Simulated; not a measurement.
Step by step: formation energy of the neutral 2 Sb_Si in Si (diamond, Fd-3m)

We look at the formation energy of the neutral 2 Sb_Si in Si (diamond, Fd-3m). Reaction: 46 Si (diamond) + 2 Sb (R-3m) → cell A.

A: a supercell of 48 sites of Si (diamond, Fd-3m) with two times Sb on a Si site (4 Si at 2.54 Å); the closest two of these centres are 3.8 Å apart; the cell measures 5.4 × 5.4 × 32.5 Å, so with their periodic images the two Sb fill a whole (001) layer, and the formation energy is that of a dense Sb sheet, per two Sb, not of an isolated pair; atoms over 4.5 Å from these centres sit 0.11 Å off their sites on average, because the cell is held at the size of pure Si and the Sb sheet squeezes the Si layers together along the long axis; spin state with PBE: run without spin.

Method: PAW, neutral cells at 0 K with nuclei at rest, on structures from PBE+D3(BJ). The program runs with its PAW set soft_1. Larger cells are relaxed from a start prepared with the learned potential CHGNet, on a coarser mesh till forces fall under 0.03 eV/Å, which some starts already meet. Space groups of crystals are read within 0.01 Å. Spin-orbit coupling is left out. Mesh and cell size may move defect energies by 0.1 eV or more. The value holds the energy of this squeezing of the host too.

Total energies of the cells in eV, at zero smearing width. They compare only within one column; the weights balance every element.

```
cell           atoms  weight    PBE+D3(BJ)
-------------  -----  ------  ------------
A: Si:2 Sb_Si     48      +1  -42229.06208
Si (diamond)      48  −23/24  -30533.88012
Sb (R-3m)          2      −1  -12970.07831
```

PBE+D3(BJ): (-42229.06208) − 23/24 × (-30533.88012) − (-12970.07831) = 2.651 eV.
